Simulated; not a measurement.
Output of an unnamed-code run (abridged):

```
WARN basis.ecutwfc = 420 eV, the default
WARN dft: RAYON_NUM_THREADS=1 ignored (pool sized by the plan → 1); use --threads N
Pseudopotentials: kind: paw
Pseudopotential: Ca, paw, valence charge 10
Pseudopotential: O, paw, valence charge 6
Crystal: 8 atoms, lattice volume = 236.955 Å³
Basis set: ecut = 420 eV, 4663 PW (Γ), exchange–correlation on 48×64×288 points (8 copies of the dense FFT grid, shifted against one another)
Bands: 40, of which v1, the nominal top of the filled ones, is band 32 counted from 1 (31 counted from 0)
Symmetry: 16 space group operations
Space group: P4/nmm (ITA 129), of the structure as read, at distance tolerance 6.2e-5 Å
k-points: 15 of 81
Initial density: superposition of atomic densities (neutral atoms: chi_scale 0, normalization atom)
Initial wavefunctions: pseudopotential atomic-orbital guess
Eigensolver: davidson
Functional: x = pbe(κ = 0.804, μ = 0.2195149727645171), c = pbe(β = 0.06672455060314922)
SCF iter   1: F=—  HF=-9558.891393 eV  |F-HF|=—  |Δ(HF+E_count)|=         —  Δρ=1.03e-1  dr2=3.23e1  ethr=3.10e-3  ⟨swp⟩=16.7  Hψ=4379  notcnv=0
all-band conjugate gradients solve this SCF's bands
preconditioner: auto → Resta (q_TF=auto, 2.194 Å⁻¹)
SCF iter   2: F=—  HF=-9551.565298 eV  |F-HF|=—  |Δ(HF+E_count)|=    7.33e0  S|Δr|=    0.00e0  Δρ=7.01e-2  dr2=6.97e0  ethr=3.10e-3  ⟨swp⟩=4.7  Hψ=1505  notcnv=0  defer=48
SCF iter   3: F=—  HF=-9550.174692 eV  |F-HF|=—  |Δ(HF+E_count)|=    1.39e0  S|Δr|=    0.00e0  Δρ=1.63e-2  dr2=9.48e-1  ethr=3.10e-3  ⟨swp⟩=3.9  Hψ=1015  notcnv=0  defer=46
SCF iter   4: F=—  HF=-9550.043595 eV  |F-HF|=—  |Δ(HF+E_count)|=   1.31e-1  S|Δr|=    0.00e0  Δρ=1.02e-2  dr2=2.20e-1  ethr=1.48e-3  ⟨swp⟩=5.5  Hψ=1087  notcnv=0  defer=46
SCF iter   5: F=—  HF=-9550.007071 eV  |F-HF|=—  |Δ(HF+E_count)|=   3.65e-2  S|Δr|=    0.00e0  Δρ=3.37e-3  dr2=2.66e-2  ethr=3.43e-4  ⟨swp⟩=3.4  Hψ=956  notcnv=0  defer=46
SCF iter   6: F=—  HF=-9550.002343 eV  |F-HF|=—  |Δ(HF+E_count)|=   4.73e-3  S|Δr|=    0.00e0  Δρ=8.09e-4  dr2=1.26e-3  ethr=4.16e-5  ⟨swp⟩=2.0  Hψ=868  notcnv=0  defer=46
SCF iter   7: F=—  HF=-9550.003224 eV  |F-HF|=—  |Δ(HF+E_count)|=   8.80e-4  S|Δr|=    0.00e0  Δρ=2.91e-4  dr2=3.12e-4  ethr=1.98e-6  ⟨swp⟩=2.0  Hψ=961  notcnv=0  defer=46
SCF iter   8: F=—  HF=-9550.003257 eV  |F-HF|=—  |Δ(HF+E_count)|=   3.31e-5  S|Δr|=    0.00e0  Δρ=8.38e-5  dr2=1.77e-5  ethr=4.88e-7  ⟨swp⟩=2.7  Hψ=914  notcnv=0  defer=46
SCF iter   9: F=—  HF=-9550.003410 eV  |F-HF|=—  |Δ(HF+E_count)|=   1.53e-4  S|Δr|=    0.00e0  Δρ=3.15e-5  dr2=2.98e-6  ethr=2.76e-8  ⟨swp⟩=2.0  Hψ=1032  notcnv=0  defer=46
SCF iter  10: F=-9550.003411 eV  HF=-9550.003411 eV  |F-HF|=2.84e-9  |Δ(HF+E_count)|=   5.47e-7  S|Δr|=    0.00e0  Δρ=4.78e-6  dr2=5.10e-8  ethr=1.56e-10  ⟨swp⟩=23.0  Hψ=4851  notcnv=0
SCF 1 converged in 10 iterations: F = -9550.003411 eV  dr2 = 5.10e-8
SCF converged after 10 iterations
Stability not checked (fill_not_monotonic)
Free energy (F): -9550.003411 eV
Harris-Foulkes:  -9550.003411 eV  (|F-HF|=2.84e-9)
Internal energy: -9550.003411 eV  (E = F + TS)
E sigma→0 (E₀):  -9550.003411 eV
Fermi energy:    2.976868 eV
Step filling:    the computed levels leave a gap of 2.9222 eV = 29.4 smearing widths
--- Per-component energies (eV) ---
  E_band       = -807.232583
  E_kinetic    = 1701.757484
  E_local      = -39926.294473  (includes V_loc(G=0)·N_el)
  E_nonlocal   = 569.909783
  E_hartree    = 19159.730919
  E_xc         = -806.573547
  E_vxc        = -1011.890667  (∫ρ·V_xc dr)
  E_paw        = -4110.972214  (= ΣΔE_a)
  E_vpaw       = -460.167282  (= ΣTr[D̂ρ^β])
  E_aug_tail   = 0.003006  (compensation charges beyond the density's cutoff)
  E_ewald      = 13862.435631
  E_smearing   = 0.000000  (= −TS)
  E_closure    = -0.000000  (closes the sum)
  Σ components = -9550.003411   (vs F -9550.003411, Δ=0.00e0)
--- Forces (eV/Å), atoms counted from 1 ---
  atom   1  Ca     0.00000000     0.00000000    -0.10959213
  atom   2  Ca     0.00000000     0.00000000    -0.13608165
  atom   3  Ca    -0.00000000     0.00000000     0.13608165
  atom   4  Ca    -0.00000000     0.00000000     0.10959213
  atom   5  O      0.00000000     0.00000000    -0.15153888
  atom   6  O     -0.00000000     0.00000000     0.12732209
  atom   7  O      0.00000000     0.00000000    -0.12732209
  atom   8  O     -0.00000000     0.00000000     0.15153888
  max |Σ_I F_I| component: 0.00e0 eV/Å
--- Stress (GPa, compression-positive) ---
        0.982094       0.000000       0.000000
        0.000000       0.982094       0.000000
        0.000000       0.000000       0.466796
  P = ⅓ Tr σ = 0.8103 GPa (8.103 kbar)
  The stress holds the Pulay correction. Without it, at fixed plane waves, as pw.x and ABINIT print it: P = 0.7021 GPa
--- Band table (eV; the first three rows and the last of 15) ---
  k-point 0: bands = ["-36.4753", "-36.4747", "-36.1059", "-36.0316", "-17.8150", "-17.7895", "-17.4591", "-17.3261", "-17.3261", "-17.3221", "-17.3221", "-17.1000", "-17.0520", "-17.0520", "-16.9350", "-16.9350", "-14.0673", "-13.9113", "-13.6049", [...]
  k-point 1: bands = ["-36.4701", "-36.4695", "-36.0990", "-36.0291", "-17.8299", "-17.7855", "-17.5630", "-17.4453", "-17.3391", "-17.3167", "-17.3133", "-17.2028", "-17.0416", "-17.0120", "-17.0117", "-16.9311", "-13.9345", "-13.8006", "-13.4994", [...]
  k-point 2: bands = ["-36.4568", "-36.4565", "-36.0807", "-36.0234", "-17.8968", "-17.8081", "-17.7776", "-17.6904", "-17.4496", "-17.3665", "-17.2928", "-17.2908", "-17.0987", "-17.0138", "-16.9964", "-16.9225", "-13.6314", "-13.5421", "-13.2477", [...]
  k-point 14: bands = ["-36.3956", "-36.3956", "-35.9927", "-35.9904", "-17.7198", "-17.7181", "-17.6793", "-17.6746", "-17.6623", "-17.6613", "-17.4445", "-17.4079", "-17.2818", "-17.2261", "-17.1991", "-17.1766", "-13.8338", "-13.8280", [...]
```

The structure:

```
CELL_PARAMETERS angstrom
      3.34237     0.00000     0.00000
     -3.34237     3.34237     0.00000
      0.00000     0.00000    21.21070
ATOMIC_POSITIONS crystal
  Ca 0.00000 0.00000 0.44334
  Ca 0.00000 0.50000 0.33002
  Ca 0.00000 0.00000 0.66998
  Ca 0.00000 0.50000 0.55666
  O  0.00000 0.50000 0.44334
  O  0.00000 0.00000 0.33002
  O  0.00000 0.50000 0.66998
  O  0.00000 0.00000 0.55666
```

**Question.** Reconstruct the input of this run.

**Answer.** Other spellings and defaults could give the same log, and not every line can be read from it. The input that was run (DFT, PBE, plane waves, PAW files):

Unnamed-code input:
```yaml
crystal:
  lattice:
    - [3.34237400, 0.00000000, 0.00000000]
    - [-3.34237400, 3.34237400, 0.00000000]
    - [0.00000000, 0.00000000, 21.21070000]
  atoms:
    - { symbol: Ca, position: [0.00000000, 0.00000000, 0.44334200] }
    - { symbol: Ca, position: [0.00000000, 0.50000000, 0.33002200] }
    - { symbol: Ca, position: [0.00000000, 0.00000000, 0.66997800] }
    - { symbol: Ca, position: [0.00000000, 0.50000000, 0.55665800] }
    - { symbol: O, position: [0.00000000, 0.50000000, 0.44334200] }
    - { symbol: O, position: [0.00000000, 0.00000000, 0.33002200] }
    - { symbol: O, position: [0.00000000, 0.50000000, 0.66997800] }
    - { symbol: O, position: [0.00000000, 0.00000000, 0.55665800] }
kpoints:
  mp_grid: { grid: [9, 9, 1] }
hamiltonian:
  xc: pbe
  pseudopotentials: { paw: { folder: ./paw }, kind: paw }
scf:
  occupations: { method: methfessel_paxton, width: 0.0073 Ry }
output:
  forces: true
  eigenvalues: true
  stress: true
```

The starting cell comes from a database of computed structures (which also holds hypothetical and non-ambient phases and stackings), without a prior relaxation at this level. The slab is cut from that crystal, and its faces are unrelaxed. Its lattice was rescaled in the plane by a random factor within 2.5 % of one. Spin polarisation is off, though cut faces can carry moments; a gap of a slab can lie between surface states.

The unnamed code is a program for electronic structure.
